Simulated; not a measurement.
Pressure series in CaAlSiH

Base system: CaAlSiH (space group P3m1, No. 156; a = 4.126 Å, c = 4.731 Å; a cell from a computed database, its experimental status unchecked).

Cell and atoms are relaxed at each pressure.

Levels (PAW): r2SCAN (500 eV, no SOC); HSE06 (420 eV, spin-orbit coupling left out).

Band gaps by level, all at the geometries relaxed with r2SCAN:

| case | r2SCAN | HSE06 |
|---|---|---|
| base | 0.64 eV | 0.89 eV |
| pressure −2 GPa | 0.70 eV | 0.96 eV |
| pressure −1 GPa | 0.67 eV | 0.92 eV |
| pressure 0.3 GPa | 0.63 eV | 0.88 eV |
| pressure 1.5 GPa | 0.59 eV | 0.84 eV |
| pressure 3 GPa | 0.56 eV | 0.80 eV |
| pressure 5 GPa | 0.51 eV | 0.74 eV |
| pressure 7.5 GPa | 0.46 eV | 0.68 eV |

Single points use the geometry relaxed with r2SCAN. The hybrid gap comes from the SCF mesh plus the semilocal run's edge points and a few special points and is an upper bound. Load acts through the strain it causes; cell and atoms are relaxed under it. Stability against distortions was not tested. Competing high-pressure phases were not computed.
